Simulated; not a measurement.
**Antifluorite Na2S**

All values below come from PBEsol (plane waves, PAW).

Settings: plane-wave cutoff 520 eV, 10×10×10 k mesh, Fermi–Dirac smearing 0.01 eV, scalar-relativistic PAW data made under PBE.

Cell: measured lattice: a = 6.526 Å, b = 6.526 Å, c = 6.526 Å, α = 90.00°, β = 90.00°, γ = 90.00°.

```
Property            Result
--------  ----------------
band gap  2.39 eV (direct)
```

Note: cell and atoms aren't relaxed at this level (pressure -0.3 GPa).

The computed numbers hold no vibrational or temperature effects.
